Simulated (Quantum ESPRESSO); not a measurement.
Output of a Quantum ESPRESSO run (abridged):

```
     Message from routine setup:
     using ibrav=0 with symmetry is DISCOURAGED, use correct ibrav instead
     G-vector sticks info
     --------------------
     sticks:   dense  smooth     PW     G-vecs:    dense   smooth      PW
     Sum         793     637    199                14649    10489    1837

     bravais-lattice index     =            0
     lattice parameter (alat)  =       7.5769  a.u.
     unit-cell volume          =     307.5841 (a.u.)^3
     number of atoms/cell      =            3
     number of atomic types    =            2
     number of electrons       =        12.00
     number of Kohn-Sham states=           10
     kinetic-energy cutoff     =      40.0000  Ry
     charge density cutoff     =     200.0000  Ry
     scf convergence threshold =      1.0E-08
     mixing beta               =       0.7000
     number of iterations used =            8  plain     mixing
     Exchange-correlation=  SLA  PW   PBX  PBC
                           (   1   4   3   4   0   0   0)

     crystal axes: (cart. coord. in units of alat)
               a(1) = (   0.000000   0.707107   0.707107 )
               a(2) = (   0.707107   0.000000   0.707107 )
               a(3) = (   0.707107   0.707107   0.000000 )

     reciprocal axes: (cart. coord. in units 2 pi/alat)
               b(1) = ( -0.707107  0.707107  0.707107 )
               b(2) = (  0.707107 -0.707107  0.707107 )
               b(3) = (  0.707107  0.707107 -0.707107 )

     ./li_pbe_v1.4.uspp.F.UPF
     Pseudo is Ultrasoft, Zval =  3.0
     Using radial grid of  751 points,  5 beta functions with:
     Q(r) pseudized with 10 coefficients,  rinner =    1.150   1.150   1.150

     ./s_pbe_v1.4.uspp.F.UPF
     Pseudo is Ultrasoft + core correction, Zval =  6.0
     Using radial grid of  907 points,  6 beta functions with:
     Q(r) pseudized with  8 coefficients,  rinner =    1.300   1.300   1.300
                                                       1.300   1.300

     atomic species   valence    mass     pseudopotential
     Li                3.00     6.94000     Li( 1.00)
     S                 6.00    32.06000     S ( 1.00)

     48 Sym. Ops., with inversion, found

   Cartesian axes

     site n.     atom                  positions (alat units)
         1        Li     tau(   1) = (   1.0606602   1.0606602   1.0606602  )
         2        Li     tau(   2) = (   0.3535534   0.3535534   0.3535534  )
         3        S      tau(   3) = (   0.0000000   0.0000000   0.0000000  )

   Crystallographic axes

     site n.     atom                  positions (cryst. coord.)
         1        Li     tau(   1) = (  0.7500000  0.7500000  0.7500000  )
         2        Li     tau(   2) = (  0.2500000  0.2500000  0.2500000  )
         3        S      tau(   3) = (  0.0000000  0.0000000  0.0000000  )

     number of k points=    20  Fermi-Dirac smearing, width (Ry)=  0.0015
                       cart. coord. in units 2pi/alat
        k(    1) = (   0.0000000   0.0000000   0.0000000), wk =   0.0058309
        k(    2) = (   0.1010153   0.1010153  -0.1010153), wk =   0.0466472
        k(    3) = (   0.2020305   0.2020305  -0.2020305), wk =   0.0466472
   [... 17 lines left out ...]

     Dense  grid:    14649 G-vectors     FFT dimensions: (  36,  36,  36)

     Smooth grid:    10489 G-vectors     FFT dimensions: (  32,  32,  32)

     Initial potential from superposition of free atoms

     starting charge      11.0985, renormalised to      12.0000

     Self-consistent Calculation

     iteration #  1     ecut=    40.00 Ry     beta= 0.70
     Davidson diagonalization with overlap

---- Real-time Memory Report at c_bands before calling an iterative solver
            90 MiB given to the printing process from OS
            22 MiB allocation reported by mallinfo(arena+hblkhd)
------------------
     ethr =  1.00E-02,  avg # of iterations =  4.2

     Threshold (ethr) on eigenvalues was too large:
     Diagonalizing with lowered threshold

     Davidson diagonalization with overlap

---- Real-time Memory Report at c_bands before calling an iterative solver
           109 MiB given to the printing process from OS
            36 MiB allocation reported by mallinfo(arena+hblkhd)
------------------
     ethr =  6.99E-04,  avg # of iterations =  1.8

     total energy              =     -53.33519229 Ry
     estimated scf accuracy    <       0.08182143 Ry

     iteration #  2     ecut=    40.00 Ry     beta= 0.70
     Davidson diagonalization with overlap

---- Real-time Memory Report at c_bands before calling an iterative solver
           110 MiB given to the printing process from OS
            38 MiB allocation reported by mallinfo(arena+hblkhd)
------------------
     ethr =  6.82E-04,  avg # of iterations =  1.0

     total energy              =     -53.33870808 Ry
     estimated scf accuracy    <       0.00576557 Ry

     iteration #  3     ecut=    40.00 Ry     beta= 0.70
     Davidson diagonalization with overlap

---- Real-time Memory Report at c_bands before calling an iterative solver
           111 MiB given to the printing process from OS
            39 MiB allocation reported by mallinfo(arena+hblkhd)
------------------
     ethr =  4.80E-05,  avg # of iterations =  4.2

     total energy              =     -53.34086750 Ry
     estimated scf accuracy    <       0.00019016 Ry

   [... 2 blocks of this kind left out ...]

     iteration #  6     ecut=    40.00 Ry     beta= 0.70
     Davidson diagonalization with overlap

---- Real-time Memory Report at c_bands before calling an iterative solver
           112 MiB given to the printing process from OS
            40 MiB allocation reported by mallinfo(arena+hblkhd)
------------------
     ethr =  1.12E-08,  avg # of iterations =  3.6

     total energy              =     -53.34100320 Ry
     estimated scf accuracy    <       0.00000005 Ry

     iteration #  7     ecut=    40.00 Ry     beta= 0.70
     Davidson diagonalization with overlap

---- Real-time Memory Report at c_bands before calling an iterative solver
           112 MiB given to the printing process from OS
            40 MiB allocation reported by mallinfo(arena+hblkhd)
------------------
     ethr =  4.39E-10,  avg # of iterations =  4.3

     End of self-consistent calculation

          k = 0.0000 0.0000 0.0000 (  1363 PWs)   bands (ev):

   -41.7423 -41.6971  -8.6895   2.3715   2.3715   2.3715   6.7100   8.6006
     8.6006   8.6006

     occupation numbers
     1.0000   1.0000   1.0000   1.0000   1.0000   1.0000   0.0000   0.0000
     0.0000   0.0000

          k = 0.1010 0.1010-0.1010 (  1315 PWs)   bands (ev):

   -41.7399 -41.6992  -8.6149   1.6156   2.2573   2.2573   7.2398   8.8982
     8.8982   9.0661

     occupation numbers
     1.0000   1.0000   1.0000   1.0000   1.0000   1.0000   0.0000   0.0000
     0.0000   0.0000

   [... 18 blocks of this kind left out ...]

     the Fermi energy is     2.9066 ev

!    total energy              =     -53.34100325 Ry
     estimated scf accuracy    <          1.4E-09 Ry
     smearing contrib. (-TS)   =      -0.00000000 Ry
     internal energy E=F+TS    =     -53.34100325 Ry

     The total energy is F=E-TS. E is the sum of the following terms:
     one-electron contribution =     -17.26807987 Ry
     hartree contribution      =       9.68163382 Ry
     xc contribution           =     -15.43021568 Ry
     ewald contribution        =     -30.32434152 Ry

     convergence has been achieved in   7 iterations

     Forces acting on atoms (cartesian axes, Ry/au):

     atom    1 type  1   force =     0.00000000    0.00000000    0.00000000
   [... zero for the other atoms too ...]

     Total force =     0.000000     Total SCF correction =     0.000000

          total   stress  (Ry/bohr**3)                   (kbar)     P=        7.71
   0.00005243  -0.00000000  -0.00000000            7.71       -0.00       -0.00
  -0.00000000   0.00005243  -0.00000000           -0.00        7.71       -0.00
  -0.00000000  -0.00000000   0.00005243           -0.00       -0.00        7.71

   JOB DONE.
```

Task: Write an input that gives this output.

Result: Other spellings and defaults could give the same log, and not every line can be read from it. The input that was run (DFT, PBE, plane waves, GBRV 1.5 ultrasoft (PBE) pseudopotentials):

```fortran
&CONTROL
 calculation = 'scf'
 prefix = 'run'
 outdir = './out'
 pseudo_dir = './'
 verbosity = 'high'
 tprnfor = .true.
 tstress = .true.
/
&SYSTEM
 ibrav = 0
 celldm(1) = 7.57692467
 nat = 3
 ntyp = 2
 ecutwfc = 40
 ecutrho = 200
 occupations = 'smearing'
 smearing = 'fermi-dirac'
 degauss = 0.00147
/
&ELECTRONS
 conv_thr = 1e-8
 mixing_beta = 0.7
/
ATOMIC_SPECIES
Li     6.9400  li_pbe_v1.4.uspp.F.UPF
S     32.0600  s_pbe_v1.4.uspp.F.UPF
ATOMIC_POSITIONS {crystal}
Li    0.75000000    0.75000000    0.75000000
Li    0.25000000    0.25000000    0.25000000
S     0.00000000    0.00000000    0.00000000
K_POINTS {automatic}
7 7 7  0 0 0
CELL_PARAMETERS {alat}
   0.00000000     0.70710678     0.70710678
   0.70710678     0.00000000     0.70710678
   0.70710678     0.70710678     0.00000000
```

The starting cell comes from a database of computed structures (which also holds hypothetical and non-ambient phases and stackings), without a prior relaxation at this level.
